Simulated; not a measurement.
A bare Ru wire along [11-20], 33 atoms a period, relaxed period 2.679 Å, atoms relaxed at each strain.

```json
[
 {"strain": "-0.015", "energy (meV a period)": "+146.0", "axial force (nN)": "-12.00"},
 {"strain": "+0.015", "energy (meV a period)": "+133.0", "axial force (nN)": "+10.37"}
]
```

These are PBE (plane waves to 420 eV, PAW) values and carry that method's errors. Mesh 1×1×24. No spin polarisation, so a magnetic state wasn't tested. Periodic along z alone, with about 11 Å of vacuum beside it. An idealised model, cut from the bulk lattice. Symmetry and one short period hold its shape; lower forms weren't sought. Buckling under compression is shut out by symmetry and the short period. Energies are free energies at a Fermi–Dirac width of 0.05 eV, from the unstrained cell.

Largest distance between nuclei across the axis 14.0 Å.

Problem. Work out the axial stiffness dF/dε in two ways, and what it means for a modulus.

Solution. From the forces: (+10.37 − (-12.00))/0.030 = 746 nN. From the energies: (E₊ + E₋)/(ε² c) = 0.2790 eV/(0.015² × 2.679 Å) = 462.9 eV/Å = 742 nN. The two agree to within 1 %. A modulus needs an area, which is a convention at this size: a disc as wide as the nuclei (14.0 Å) gives 485 GPa, one 2.5 Å wider 349 GPa.
